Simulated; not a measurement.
Where the default PAW files enter, the runs use the earlier of the program's two default sets.

Crystal: LiH (Fm-3m, rock salt, 2 atoms a cell, 7.3 Å³ an atom, 4 GPa at this level); both levels run on this one cell.

Complex bands along the normal of (111) by the program (plane waves, PAW, no spin-orbit coupling). r2SCAN gives a gap of 3.56 eV and a slowest mid-gap decay of 0.280 1/Å.

**Question.** What does PBE give on the same cell, and what does that do to the current through 2 nm?

**Answer.** Gap 2.90 eV, κ = 0.242 1/Å. The mid-gap transmission through 2 nm changes by exp(2 × 20 × (0.280 − 0.242)) = a factor of 4.6 against r2SCAN.

The program is a code for electronic structure.
